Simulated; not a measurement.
Defect migration in RbBr (Fm-3m): interstitial H, charge state +1. Computed with PBE, PAW (plane waves to 420 eV).

Settings: 64 host sites, the relaxed PBE lattice, the Γ point alone, smearing 0.01 eV, spin-restricted, no image-charge correction. No zero-point or tunnelling terms. The charge state is imposed; whether it is stable for some Fermi level was not computed. Sites that were not tried may lie lower.

Barriers: single points on a 2×2×2 k-point mesh shifted by half a step at the bands' geometries.

Relaxed starting cell (atoms counted from 1):

```
CELL_PARAMETERS angstrom
     14.02705     0.00000     0.00000
      0.00000    14.02705     0.00000
      0.00000     0.00000    14.02705
ATOMIC_POSITIONS crystal
  Rb 0.99101 0.00369 0.99627
  Rb 0.99664 0.99702 0.49605
  Rb 0.99666 0.50393 0.00294
  Rb 0.99806 0.49742 0.50255
  Rb 0.50653 0.00373 0.99623
  Rb 0.50138 0.99706 0.49598
  Rb 0.50139 0.50399 0.00291
  Rb 0.50015 0.49747 0.50250
  Br 0.24861 0.03669 0.96335
  Br 0.24900 0.99693 0.49003
  Br 0.24901 0.51001 0.00307
  Br 0.24910 0.49275 0.50726
  Br 0.74880 0.00249 0.99749
  Br 0.74899 0.99822 0.49804
  Br 0.74900 0.50193 0.00175
  Br 0.74910 0.49728 0.50268
  Rb 0.99662 0.25091 0.25601
  Rb 0.99111 0.24411 0.75584
  Rb 0.99789 0.75041 0.24955
  Rb 0.99660 0.74396 0.74905
  Rb 0.50144 0.25098 0.25600
  Rb 0.50676 0.24419 0.75576
  Rb 0.50011 0.75048 0.24950
  Rb 0.50143 0.74397 0.74898
  Br 0.24901 0.25108 0.26196
  Br 0.24875 0.21103 0.78901
  Br 0.24901 0.75532 0.24469
  Br 0.24900 0.73808 0.74892
  Br 0.74901 0.24975 0.25404
  Br 0.74895 0.24536 0.75461
  Br 0.74900 0.75065 0.24931
  Br 0.74900 0.74592 0.75021
  Rb 0.24888 0.00243 0.25094
  Rb 0.24891 0.97149 0.72349
  Rb 0.24910 0.50530 0.25716
  Rb 0.24900 0.49918 0.75438
  Rb 0.74894 0.99982 0.24872
  Rb 0.74894 0.99471 0.74683
  Rb 0.74909 0.50065 0.25266
  Rb 0.74906 0.49660 0.75184
  Br 0.00191 0.00119 0.24437
  Br 0.00238 0.99522 0.74732
  Br 0.00070 0.50016 0.25222
  Br 0.00208 0.49223 0.75329
  Br 0.49586 0.00126 0.24430
  Br 0.49544 0.99528 0.74729
  Br 0.49748 0.50022 0.25220
  Br 0.49597 0.49226 0.75325
  Rb 0.24891 0.27657 0.02857
  Rb 0.24900 0.24562 0.50087
  Rb 0.24888 0.74911 0.99757
  Rb 0.24908 0.74284 0.49469
  Rb 0.74895 0.25314 0.00526
  Rb 0.74906 0.24812 0.50336
  Rb 0.74894 0.75125 0.00014
  Rb 0.74908 0.74730 0.49931
  Br 0.00241 0.25266 0.00475
  Br 0.00208 0.24667 0.50773
  Br 0.00192 0.75560 0.99877
  Br 0.00068 0.74774 0.49980
  Br 0.49542 0.25268 0.00469
  Br 0.49597 0.24672 0.50772
  Br 0.49587 0.75567 0.99871
  Br 0.49747 0.74778 0.49975
  H  0.24859 0.12388 0.87615
```
Cell charge +1.

End state 1 differs by these moves (Å; atoms that move under 0.08 Å are left out):

```json
[
 {"atom": "1", "element": "Rb", "Δx": "-0.26", "Δy": "-0.45", "Δz": "0.06"},
 {"atom": "3", "element": "Rb", "Δx": "0.09", "Δy": "-0.07", "Δz": "-0.04"},
 {"atom": "5", "element": "Rb", "Δx": "-0.09", "Δy": "-0.02", "Δz": "0.06"},
 {"atom": "6", "element": "Rb", "Δx": "-0.05", "Δy": "0.04", "Δz": "0.06"},
 {"atom": "9", "element": "Br", "Δx": "-0.51", "Δy": "0.00", "Δz": "0.52"},
 {"atom": "10", "element": "Br", "Δx": "-0.04", "Δy": "0.08", "Δz": "0.15"},
 {"atom": "12", "element": "Br", "Δx": "0.02", "Δy": "0.13", "Δz": "-0.10"},
 {"atom": "13", "element": "Br", "Δx": "-0.14", "Δy": "-0.08", "Δz": "0.04"},
 {"atom": "15", "element": "Br", "Δx": "0.10", "Δy": "-0.13", "Δz": "-0.02"},
 {"atom": "17", "element": "Rb", "Δx": "0.11", "Δy": "-0.10", "Δz": "0.03"},
 {"atom": "18", "element": "Rb", "Δx": "0.19", "Δy": "0.00", "Δz": "-0.19"},
 {"atom": "19", "element": "Rb", "Δx": "0.00", "Δy": "-0.09", "Δz": "0.04"},
 {"atom": "22", "element": "Rb", "Δx": "-0.03", "Δy": "0.10", "Δz": "-0.11"},
 {"atom": "24", "element": "Rb", "Δx": "-0.04", "Δy": "0.09", "Δz": "0.00"},
 {"atom": "25", "element": "Br", "Δx": "0.06", "Δy": "0.02", "Δz": "-0.21"},
 {"atom": "26", "element": "Br", "Δx": "0.07", "Δy": "0.58", "Δz": "-0.49"},
 {"atom": "28", "element": "Br", "Δx": "-0.02", "Δy": "0.25", "Δz": "0.06"},
 {"atom": "29", "element": "Br", "Δx": "0.11", "Δy": "-0.04", "Δz": "-0.10"},
 {"atom": "30", "element": "Br", "Δx": "0.11", "Δy": "0.02", "Δz": "-0.02"},
 {"atom": "33", "element": "Rb", "Δx": "-0.05", "Δy": "0.02", "Δz": "0.10"},
 {"atom": "34", "element": "Rb", "Δx": "-0.05", "Δy": "0.45", "Δz": "0.27"},
 {"atom": "36", "element": "Rb", "Δx": "0.04", "Δy": "0.07", "Δz": "-0.09"},
 {"atom": "37", "element": "Rb", "Δx": "-0.06", "Δy": "-0.04", "Δz": "0.05"},
 {"atom": "41", "element": "Br", "Δx": "-0.08", "Δy": "-0.08", "Δz": "0.04"},
 {"atom": "42", "element": "Br", "Δx": "-0.09", "Δy": "0.00", "Δz": "0.09"},
 {"atom": "43", "element": "Br", "Δx": "0.02", "Δy": "-0.11", "Δz": "-0.07"},
 {"atom": "46", "element": "Br", "Δx": "-0.03", "Δy": "0.08", "Δz": "0.09"},
 {"atom": "48", "element": "Br", "Δx": "0.07", "Δy": "0.11", "Δz": "-0.02"},
 {"atom": "49", "element": "Rb", "Δx": "0.40", "Δy": "0.00", "Δz": "-0.40"},
 {"atom": "50", "element": "Rb", "Δx": "0.07", "Δy": "0.11", "Δz": "-0.01"},
 {"atom": "52", "element": "Rb", "Δx": "0.00", "Δy": "0.12", "Δz": "0.08"},
 {"atom": "53", "element": "Rb", "Δx": "0.01", "Δy": "-0.11", "Δz": "-0.07"},
 {"atom": "55", "element": "Rb", "Δx": "-0.08", "Δy": "-0.12", "Δz": "0.00"},
 {"atom": "57", "element": "Br", "Δx": "0.50", "Δy": "-0.58", "Δz": "-0.06"},
 {"atom": "58", "element": "Br", "Δx": "0.02", "Δy": "-0.02", "Δz": "-0.10"},
 {"atom": "59", "element": "Br", "Δx": "-0.06", "Δy": "-0.25", "Δz": "0.02"},
 {"atom": "61", "element": "Br", "Δx": "0.22", "Δy": "-0.02", "Δz": "-0.06"},
 {"atom": "62", "element": "Br", "Δx": "0.10", "Δy": "0.04", "Δz": "-0.10"},
 {"atom": "65", "element": "H", "Δx": "-1.73", "Δy": "0.00", "Δz": "1.75"}
]
```

Question: What is the computed forward and backward barriers to end state 1 (PBE, PAW)?

Answer: forward 0.38 eV, backward 0.38 eV; at the saddle point atom 65 has neighbours Br at 1.46 Å. The program found a first-order saddle point.
